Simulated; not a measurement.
# EuO, response to strain

The parent structure is EuO in the rock salt structure (space group Fm-3m, No. 225; a = 4.9652 Å; ferromagnetic; relaxed with 0.1 eV smearing). Axes: x, y, z lie along the cube axes.

Strains are applied to the cell and any free atomic positions relax; under biaxial strain the out-of-plane vector relaxes too.

Level of theory: PBEsol, no spin-orbit coupling.

Notes on the quantities. energy relative to the base: free energy F; pressure: mean of the normal stresses, compression positive.

```csv
change,largest site moment,volume per atom,energy relative to the base,pressure
base,6.50 μB,15.30 Å³,0 meV/atom,0.0 GPa
"biaxial strain −4.11 %, plane normal [001], relaxed out of plane",6.41 μB,14.31 Å³,+52 meV/atom,10.0 GPa
"biaxial strain −4.00 %, plane normal [001], relaxed out of plane",6.41 μB,14.34 Å³,+49 meV/atom,9.6 GPa
"biaxial strain +0.83 %, plane normal [001], relaxed out of plane",6.50 μB,15.51 Å³,+1.7 meV/atom,-1.4 GPa
"biaxial strain +1.85 %, plane normal [001], relaxed out of plane",6.50 μB,15.76 Å³,+8.2 meV/atom,-2.9 GPa
isotropic strain +1.01 %,6.52 μB,15.77 Å³,+4.7 meV/atom,-3.2 GPa
isotropic strain +3.94 %,6.60 μB,17.18 Å³,+65 meV/atom,-9.9 GPa
uniaxial strain ε_zz = +4.54 %,6.52 μB,16.00 Å³,+20 meV/atom,-4.0 GPa
tensor shear ε_xy = −2.93 %,6.50 μB,15.29 Å³,+9.8 meV/atom,0.0 GPa
tensor shear ε_xy = +1.33 %,6.50 μB,15.30 Å³,+2.0 meV/atom,0.0 GPa
```

Other magnetic orders, which the real material may have, were not ruled out. The state of the 4f shell was not checked for lower solutions. Whether these cells are dynamically stable was not tested. No Hubbard U is applied, and correlation can decide whether such a compound is a metal.
